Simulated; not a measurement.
Band structure of CoP (P1, 8 atoms in the cell).

```xyz
8
Lattice="5.0258 0.0000 0.0000 0.0000 3.2487 0.0000 0.0000 0.0000 5.5026" Properties=species:S:1:pos:R:3 pbc="T T T"
Co     2.5048     0.8011     3.8629
Co     2.5324     2.4496     1.6474
Co     0.0007     2.4539     1.0895
Co     5.0120     0.8427     4.4494
P      3.4724     0.7905     0.4585
P      1.5453     2.4299     5.0437
P      4.0811     2.4138     3.1681
P      0.9544     0.8134     2.2910
```

Computed with LDA (PW92), PAW files made with PBE (plane waves).

Settings: kpoints.mp_grid.grid = 4 5 3; hamiltonian.xc = lda; hamiltonian.pseudopotentials = {kind: paw} (an earlier, softer set of the program's PAW files); scf.occupations.method = fermi_dirac; scf.occupations.width = 0.1 eV; kpoints.band_path.npoints = 8.

The starting cell comes from a database of computed structures (which also holds hypothetical and non-ambient phases and stackings), without a prior relaxation at this level. Its atoms were displaced at random from the sites of space group no. 62. Spin polarisation is off, so a magnetic state, if there is one, cannot be reached.

Levels in eV from the Fermi level, bands 41 to 48:
```
point     41     42     43     44     45     46    47    48
-----  -----  -----  -----  -----  -----  -----  ----  ----
Γ      -1.68  -1.32  -1.12  -0.34   0.85   0.90  1.94  2.37
X      -1.59  -1.54  -1.25  -1.19  -0.05  -0.04  1.49  1.50
S      -1.28  -1.26  -1.24  -1.22   0.31   0.34  0.39  0.41
Y      -1.38  -1.34   0.12   0.21   0.39   0.52  1.91  1.98
Z      -1.50  -1.45   0.07   0.10   0.24   0.31  1.60  1.72
U      -1.51  -1.50  -1.23  -1.20   0.14   0.18  0.91  0.92
R      -1.36  -1.34  -1.30  -1.27   1.34   1.41  1.51  1.54
T      -1.16  -1.11   0.24   0.30   1.42   1.50  1.65  1.72
```

Bands cross the Fermi level along this path, so the cell is metallic at this level.

Keys are those of the program.
